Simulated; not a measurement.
zinc blende GaN, (001) cell, strained to GaN +2.0% (GaN held in this type, which need not be the stable form; held in plane at the lattice of GaN strained by +2 %): strain +2.00 and +2.00 % in plane, -2.13 % along the normal after relaxing.

```xyz
4
Lattice="3.2807 0.0000 0.0000 0.0000 3.2807 0.0000 0.0000 0.0000 4.4519" Properties=species:S:1:pos:R:3 pbc="T T T"
Ga     0.0000     0.0000     0.0000
N      1.6403     0.0000     1.1130
Ga     1.6403     1.6403     2.2259
N      0.0000     1.6403     3.3389
```

Methods: PBE (plane waves to 420 eV, PAW); r2SCAN (plane waves to 500 eV, PAW); HSE06 (plane waves to 420 eV, PAW). Geometries and values that name no level are of the first. Spin–orbit coupling is left out; PBE gaps are too small against experiment. Its k-point mesh 9×9×7, Fermi–Dirac width 0.01 eV. HSE06 ran on meshes of its own (6×6×5); its edges and gaps are taken over the mesh and over extra points off it, mostly where PBE has its edges.

All levels ran on one geometry.

```
level    mesh  gap (eV)  valence edge over the mean potential (eV)  conduction edge (eV)
------  -----  --------  -----------------------------------------  --------------------
PBE     9×9×7      1.30                                       4.05                  5.35
r2SCAN  9×9×7      1.70                                       3.77                  5.47
HSE06   6×6×5      2.50                                       3.24                  5.74
```
